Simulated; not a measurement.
Consider VPbO3 (space group P4mm, No. 99; a = 3.7518 Å, c = 4.7326 Å; ferromagnetic). Axes: x, y, z lie along a, b, c of the conventional cell.

Method: DFT with PBEsol, PAW potentials and a 420 eV plane-wave cutoff, no spin-orbit coupling, earlier PAW set.

It is then changed as follows: every lattice vector is shortened by 1.25 %; the atoms relax in the strained cell.

Q: Predict the stress tensor and what it implies for the stiffness.

A: Stress of the strained cell less that of the base (GPa, compression positive):
```
    3.9     0.0     0.0
    0.0     3.9     0.0
    0.0     0.0     1.8
```

Then B = −ΔP/(ΔV/V₀) with ΔV/V₀ = -0.0370 gives secant stiffness values (nonlinear terms included at this strain): B (at held cell shape, above the free-shape value) ≈ 87 GPa.

As a check, the harmonic strain energy −½ V₀ Δσ:ε is 5.1 meV/atom; the computed energy rise is 4.8 meV/atom.

Other magnetic orders, which the real material may have, were not ruled out. Stability against distortions was not tested. No Hubbard U is applied, and correlation can decide whether such a compound is a metal.
